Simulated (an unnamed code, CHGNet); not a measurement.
## MoSi2 (P6₂22, No. 180, 9 atoms in the cell; start mp-8938; another space group than a measured phase of this formula): properties by level of theory

```tsv
level (code)	lattice constant a (Å)	lattice parameter c (Å)	formation enthalpy (eV/atom)
CHGNet 0.3.0	?	6.650	-0.570
CHGNet-r²SCAN	4.581	6.573	-0.505
LDA (unnamed code)	?	6.531	?
```

Fill in the missing entries.


- CHGNet 0.3.0, lattice constant a (Å): 4.609
- LDA (unnamed code), lattice constant a (Å): 4.550
- LDA (unnamed code), formation enthalpy (eV/atom): -0.562

Caveats: the energies of CHGNet 0.3.0 can hold anion corrections fitted to measured formation enthalpies (CHGNet 0.3.0); the relaxation could not lower the start's symmetry, so the cell can be a saddle point above a distorted one (CHGNet 0.3.0, CHGNet-r²SCAN, LDA). The unnamed code's density-functional and Hartree–Fock values are scalar-relativistic unless marked +SOC, with PAW data made under PBE.

Computed values are for the static lattice.

A start named mp-… is a Materials Project structure, which need not be a measured phase.
